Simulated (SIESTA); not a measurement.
**Variants of one calculation on VAg3HgO4 (P1, 9 atoms in the cell)**

```
CELL_PARAMETERS angstrom
      4.76295     0.00000     0.00000
      2.33315     5.52469     0.00000
      2.32735    -0.03470     5.55528
ATOMIC_POSITIONS crystal
  V  0.00014 0.99899 0.99427
  Ag 0.86695 0.59631 0.73940
  Ag 0.39340 0.74082 0.40997
  Ag 0.53870 0.26123 0.59730
  Hg 0.20302 0.40740 0.27724
  O  0.70404 0.24746 0.91603
  O  0.87565 0.74899 0.07291
  O  0.04556 0.07909 0.24448
  O  0.37254 0.91971 0.74840
```

Base run A: GGA PBEsol, numerical atomic orbitals DZP, PseudoDojo PBEsol standard norm-conserving potentials (rewritten from UPF to PSML) in SIESTA, self-consistent single point.

Its settings: XC.functional = GGA; XC.authors = PBEsol; potentials = PseudoDojo PBEsol standard; PAO.BasisSize = DZP; PAO.EnergyShift = 0.01 Ry; MeshCutoff = 400 Ry; kgrid.MonkhorstPack = 4 3 3; OccupationFunction = FD; ElectronicTemperature = 10 K; MaxSCFIterations = 150; SCF.Mixer.Method = Pulay; SCF.Mixer.Weight = 0.1; SCF.Mixer.History = 6; SCF.DM.Tolerance = 1.0E-05.

The starting cell comes from a database of computed structures (which also holds hypothetical and non-ambient phases and stackings), without a prior relaxation at this level. Spin-orbit coupling is off. Values carry the incompleteness of an atom-centred basis. In the base run, with a pressure of about -11 GPa the cell is away from its equilibrium volume at this level.

ΔF is the free energy per atom less that of run A. A dash stands where there is no value to compare (another basis set, another energy zero or no entropy term, no result, no spin, no clean gap, or a mesh too coarse for one). Total energies depend on the potentials, the functional, the basis set and any Hubbard or dispersion term, so they are compared only between runs that share all of them.

Runs:
- B: MeshCutoff: 400 Ry → 520 Ry
- C: parallel starting moments (0.1 0 0 0 0 0 0 0 0 μB); ElectronicTemperature: 10 K → 20 meV; Spin: default → polarized; DM.InitSpin: default → [1 +0.10, 2 +0.00, 3 +0.00, 4 +0.00, 5 +0.00, 6 +0.00, 7 +0.00, 8 +0.00, 9 +0.00]
- D: kgrid.MonkhorstPack: 4 3 3 → 7 5 5
- E: Diag.Algorithm: default → divide-and-conquer
- F: MaxSCFIterations: 150 → 300; SCF.Mix: default → Hamiltonian
- G: PAO.BasisSize: DZP → DZ

```json
[
 {"run": "A", "ΔF (meV/atom)": "0.00", "pressure (GPa)": "-11.13", "largest force (eV/Å)": "0.639", "gap on the mesh (eV)": "1.468", "k-points": "20", "basis size": "147"},
 {"run": "B", "ΔF (meV/atom)": "0.22", "pressure (GPa)": "-11.13", "largest force (eV/Å)": "0.635", "gap on the mesh (eV)": "1.468", "k-points": "20", "basis size": "147"},
 {"run": "C", "ΔF (meV/atom)": "0.00", "pressure (GPa)": "-11.13", "largest force (eV/Å)": "0.639", "gap on the mesh (eV)": "1.467", "k-points": "20", "basis size": "147"},
 {"run": "D", "ΔF (meV/atom)": "-0.27", "pressure (GPa)": "-11.14", "largest force (eV/Å)": "0.641", "gap on the mesh (eV)": "1.451", "k-points": "88", "basis size": "147"},
 {"run": "E", "ΔF (meV/atom)": "0.00", "pressure (GPa)": "-11.13", "largest force (eV/Å)": "0.639", "gap on the mesh (eV)": "1.468", "k-points": "20", "basis size": "147"},
 {"run": "F", "ΔF (meV/atom)": "0.00", "pressure (GPa)": "-11.13", "largest force (eV/Å)": "0.639", "gap on the mesh (eV)": "1.468", "k-points": "20", "basis size": "147"},
 {"run": "G", "ΔF (meV/atom)": "–", "pressure (GPa)": "-17.41", "largest force (eV/Å)": "0.495", "gap on the mesh (eV)": "1.554", "k-points": "20", "basis size": "112"}
]
```

Run G against A: The pressure goes from -11.13 to -17.41 GPa, the largest force goes from 0.639 to 0.495 eV/Å and the gap on the mesh goes from 1.468 to 1.554 eV.

Run D against A: The free energy is nearly the same (within 1 meV/atom), the pressure hardly changes (-11.13 to -11.14 GPa), the largest force moves little (0.639 to 0.641 eV/Å) and the gap on the mesh goes from 1.468 to 1.451 eV.

Run B against A: The free energy is nearly the same (within 1 meV/atom), the pressure stays at -11.13 GPa, the largest force hardly changes (0.639 to 0.635 eV/Å) and the gap on the mesh stays at 1.468 eV.
